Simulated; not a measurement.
rocksalt YN (Fm-3m): a fit under hydrostatic pressure (both signs)

Cell and atoms relaxed with PBEsol to each stress σ (compression positive); gaps by r2SCAN, rigid bands (plane waves, PAW, scalar-relativistic). Unloaded cell: a = b = c = 3.4339 Å, α = β = γ = 60.00°.

```tsv
σ (GPa)	ln(V/V₀) (%)	gap (eV)
0	0	0.541
-9.00	5.95	0.639
-6.00	3.79	0.605
-3.00	1.82	0.572
3.00	-1.69	0.511
12.00	-6.16	0.422
18.00	-8.75	0.366
```

Task: Fit E_g = 0.541 eV + aσ + bσ² and ε = cσ + dσ² to the loaded rows by least squares.

Result: a = -0.0104 eV/GPa, b = 4.14e-05 eV/GPa²; c = -0.597 %/GPa, d = 0.00635 %/GPa².

Task: One run was withheld, at σ = 6.00 GPa. Predict its gap and its ln(V/V₀), then set them beside the run.

Result: E_g = 0.541 + (-0.0104)(6.00) + (4.14e-05)(6.00)² = 0.480 eV and ε = (-0.597)(6.00) + (0.00635)(6.00)² = -3.35 %. The run gave 0.481 eV and -3.27 %, misses of 0.001 eV and 0.08 percentage points.

Gaps are resolved to about 0.01 eV; third decimals are kept for the arithmetic. Spin-orbit coupling is left out. Every relaxation keeps the rocksalt phase (space group Fm-3m under this load), so a transition, a distortion that breaks the symmetry or fracture can't show.
